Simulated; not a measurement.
Starting structure for the (111) surface of beta tin in its 1x1 cell, outermost plane spacing 0.64 Å in the ideal cut.

```yaml
crystal:
  lattice:
    - [6.75524, 0.00000, 0.00000]
    - [1.54071, 6.57720, 0.00000]
    - [0.00000, 0.00000, 26.50000]
  atoms:
    - { symbol: Sn, position: [0.54643, 0.04643, 0.30696] }
    - { symbol: Sn, position: [0.59286, 0.59286, 0.33109] }
    - { symbol: Sn, position: [0.13929, 0.63929, 0.35522] }
    - { symbol: Sn, position: [0.18572, 0.18572, 0.37935] }
    - { symbol: Sn, position: [0.73215, 0.23215, 0.40348] }
    - { symbol: Sn, position: [0.77858, 0.77858, 0.42761] }
    - { symbol: Sn, position: [0.32501, 0.82501, 0.45174] }
    - { symbol: Sn, position: [0.37144, 0.37144, 0.47587] }
    - { symbol: Sn, position: [0.91787, 0.41787, 0.50000] }
    - { symbol: Sn, position: [0.96429, 0.96429, 0.52413] }
    - { symbol: Sn, position: [0.51072, 0.01072, 0.54826] }
    - { symbol: Sn, position: [0.55715, 0.55715, 0.57239] }
    - { symbol: Sn, position: [0.10358, 0.60358, 0.59652] }
    - { symbol: Sn, position: [0.15001, 0.15001, 0.62065] }
    - { symbol: Sn, position: [0.69644, 0.19644, 0.64478] }
    - { symbol: Sn, position: [0.74287, 0.74287, 0.66891] }
    - { symbol: Sn, position: [0.28930, 0.78930, 0.69304] }
```

Method: PBE (plane waves to 420 eV, PAW).

Slab: 17 atoms, 10.2 Å thick at the start (thin: gaps and levels are the slab's own); k 6x6x1, smearing 0.1 eV, dipole-corrected; all atoms relaxed; held to the start's symmetry, so lower structures may exist; no spin, no spin-orbit, no U.

### Question
Which atoms move most when this structure relaxes, how far, and what energy is gained?

### Answer
the energy falls by 0.71 eV. Moves over a fifth of the largest (Å, atoms counted from 1):

```csv
atom,Δx,Δy,Δz
Sn1,0.96,-0.55,0.27
Sn17,0.31,-1.06,-0.27
Sn2,-0.48,0.25,0.60
Sn16,-0.14,0.53,-0.60
Sn4,0.30,-0.25,-0.52
Sn14,0.17,-0.35,0.52
Sn8,-0.17,-0.04,-0.56
Sn10,0.07,0.16,0.56
Sn3,-0.51,-0.12,0.04
Sn15,0.23,0.47,-0.04
Sn6,-0.19,0.33,0.35
Sn12,-0.28,0.26,-0.35
Sn7,-0.45,0.13,-0.04
Sn11,-0.02,0.47,0.04
Sn5,0.38,0.11,-0.09
Sn13,-0.19,-0.35,0.09
```

Path of the relaxation:

```
step  E − E_final (eV)  largest force component (eV/Å)
----  ----------------  ------------------------------
1                0.707                           0.437
2                0.484                           0.114
4                0.273                           0.177
5                0.164                           0.169
7                0.041                           0.058
8                0.025                           0.120
11               0.001                           0.020
12               0.000                           0.014
```
